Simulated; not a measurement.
A structure of (BaO)6/(AgBr)6 rock salt (001) superlattice on BaO off equilibrium:

```yaml
crystal:
  lattice:
    - [3.94120, 0.00000, 0.00000]
    - [0.00000, 3.94120, 0.00000]
    - [0.00000, 0.00000, 34.60771]
  atoms:
    - { symbol: Ba, position: [0.00000, 0.00000, 0.00000] }
    - { symbol: O, position: [0.50000, 0.50000, 0.00000] }
    - { symbol: Ba, position: [0.50000, 0.50000, 0.08053] }
    - { symbol: O, position: [0.00000, 0.00000, 0.08053] }
    - { symbol: Ba, position: [0.00000, 0.00000, 0.16105] }
    - { symbol: O, position: [0.50000, 0.50000, 0.16105] }
    - { symbol: Ba, position: [0.50000, 0.50000, 0.24158] }
    - { symbol: O, position: [0.00000, 0.00000, 0.24158] }
    - { symbol: Ba, position: [0.00000, 0.00000, 0.32211] }
    - { symbol: O, position: [0.50000, 0.50000, 0.32211] }
    - { symbol: Ba, position: [0.50000, 0.50000, 0.40264] }
    - { symbol: O, position: [0.00000, 0.00000, 0.40264] }
    - { symbol: Ag, position: [0.00000, 0.00000, 0.48597] }
    - { symbol: Br, position: [0.50000, 0.50000, 0.48597] }
    - { symbol: Ag, position: [0.50000, 0.50000, 0.57211] }
    - { symbol: Br, position: [0.00000, 0.00000, 0.57211] }
    - { symbol: Ag, position: [0.00000, 0.00000, 0.65825] }
    - { symbol: Br, position: [0.50000, 0.50000, 0.65825] }
    - { symbol: Ag, position: [0.50000, 0.50000, 0.74439] }
    - { symbol: Br, position: [0.00000, 0.00000, 0.74439] }
    - { symbol: Ag, position: [0.00000, 0.00000, 0.83053] }
    - { symbol: Br, position: [0.50000, 0.50000, 0.83053] }
    - { symbol: Ag, position: [0.50000, 0.50000, 0.91667] }
    - { symbol: Br, position: [0.00000, 0.00000, 0.91667] }
```

Method: PBE (plane waves to 420 eV, PAW). Spin–orbit coupling is left out. Its k-point mesh 6×6×1, Fermi–Dirac width 0.01 eV.

Q: What forces act on the atoms (eV/Å, in the order given), and what is the pressure?

A: 
```csv
atom,Fx,Fy,Fz
Ba1,0.000,0.000,1.272
O2,0.000,0.000,0.227
Ba3,0.000,0.000,-0.088
O4,0.000,0.000,0.015
Ba5,0.000,0.000,-0.011
O6,0.000,0.000,-0.003
Ba7,0.000,0.000,0.011
O8,0.000,0.000,0.003
Ba9,0.000,0.000,0.088
O10,0.000,0.000,-0.015
Ba11,0.000,0.000,-1.272
O12,0.000,0.000,-0.227
Ag13,0.000,0.000,-0.587
Br14,0.000,0.000,1.809
Ag15,0.000,0.000,0.020
Br16,0.000,0.000,-0.022
Ag17,0.000,0.000,0.001
Br18,0.000,0.000,0.001
Ag19,0.000,0.000,-0.001
Br20,0.000,0.000,-0.001
Ag21,0.000,0.000,-0.020
Br22,0.000,0.000,0.022
Ag23,0.000,0.000,0.587
Br24,0.000,0.000,-1.809
```

Pressure: 2.49 GPa.
